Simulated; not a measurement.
For TaN (model structure, from the WC type, P-6m2, No. 187), PBE (PAW) gives:

- lattice constant a = 2.950 Å
- lattice parameter c = 2.898 Å

Task: What does r²SCAN (PAW) give for the same quantities?

Result: 
- lattice constant a: 2.936 Å (drops by 0.5 %)
- lattice parameter c: 2.885 Å (falls by 0.4 %)

Changes are worked out from the printed values.

Unless a cell is named, each level is at its own relaxed cell (PBE 10.92, r²SCAN 10.77 Å³/atom).

Levels without +SOC leave out spin–orbit coupling, which shifts energies and cells of such heavy elements.

The program's density-functional and Hartree–Fock values are scalar-relativistic unless marked +SOC, with PAW data made under PBE.

A model structure was made by putting elements into a prototype or built by hand; it is no filed structure, need not be a known phase, and can be a saddle point held by its symmetry.
